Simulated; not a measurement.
Level of theory: Kohn–Sham DFT with the PBE-D3(BJ) functional, run with PAW and 420 eV plane waves, no SOC.

One of the cells below gave these results:

| Property | Result |
|---|---|
| Pressure (mean of the normal stresses) | 3.0 GPa |
| Band gap | zero |

Cell A:

```xyz
4
Lattice="3.3386 0.0000 0.0000 1.6693 5.1178 0.0000 0.0000 0.0000 4.1366" Properties=species:S:1:pos:R:3 pbc="T T T"
P      3.3386     1.0864     0.2935
P      1.6693     4.0314     3.8431
P      1.6693     1.0864     1.7748
P      3.3386     4.0314     2.3619
```

Cell B:

```xyz
4
Lattice="3.2071 0.0000 0.0000 1.6035 4.9161 0.0000 0.0000 0.0000 4.3072" Properties=species:S:1:pos:R:3 pbc="T T T"
P      3.2071     1.0750     0.3224
P      1.6035     3.8412     3.9848
P      1.6035     1.0750     1.8312
P      3.2071     3.8412     2.4760
```

Cell C:

```xyz
4
Lattice="3.2350 0.0000 0.0000 1.6175 4.9589 0.0000 0.0000 0.0000 4.2739" Properties=species:S:1:pos:R:3 pbc="T T T"
P      3.2350     1.0774     0.3172
P      1.6175     3.8815     3.9567
P      1.6175     1.0774     1.8198
P      3.2350     3.8815     2.4542
```

### Question
Which cell is it?

### Answer
Cell B, which is P after the change biaxial strain −3.48 %, plane normal [001]. The others: cell A has pressure -0.4 GPa and band gap zero; cell C has pressure 2.2 GPa and band gap zero.

Stability against distortions to lower symmetry was not tested. Whether a small gap is open or closed can change with the level of theory.
